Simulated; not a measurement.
Take BaTiO$_{3}$ (space group R3m, No. 160; a = 5.635 Å, c = 6.926 Å (hexagonal axes)) as the base.

The change: a negative pressure, −2 GPa.

Levels (PAW, earlier PAW set): PBEsol (420 eV, spin-orbit coupling left out); PBEsol+SOC (420 eV, with spin-orbit coupling).

The geometry is relaxed with PBEsol.

| Quantity | Value |
|---|---|
| PBEsol smallest direct gap | 2.79 eV |
| PBEsol lowest conduction level above the VBM at special points | Γ 2.44 eV; L 2.59 eV; S₀ 3.91 eV; S₂ 3.91 eV |
| PBEsol pressure | -2.00 GPa |
| PBEsol gap character | indirect, T → Γ |

**Question.** How does going to PBEsol+SOC change the smallest direct gap, lowest conduction level above the VBM at special points, pressure and gap character?

**Answer.** The smallest direct gap falls by 0.05 eV to 2.74 eV; the lowest conduction level above the VBM at special points goes from Γ 2.44 eV; L 2.59 eV; S₀ 3.91 eV; S₂ 3.91 eV to Γ 2.43 eV; L 2.59 eV; S₀ 3.90 eV; S₂ 3.90 eV; the pressure remains -2.00 GPa; the gap stays indirect, with its label going from T → Γ to H₂ → Γ. In this nearly cubic cell H₂ lies almost at T, so the valence-band maximum hardly moves.

Single points use the geometry relaxed with PBEsol. The spin-orbit shifts are approximate. Load acts through the strain it causes; cell and atoms are relaxed under it. Whether these cells are dynamically stable was not tested. The runs without spin-orbit coupling are not spin-polarised. This is not the structure that BaTiO3 has at room temperature and ambient pressure.
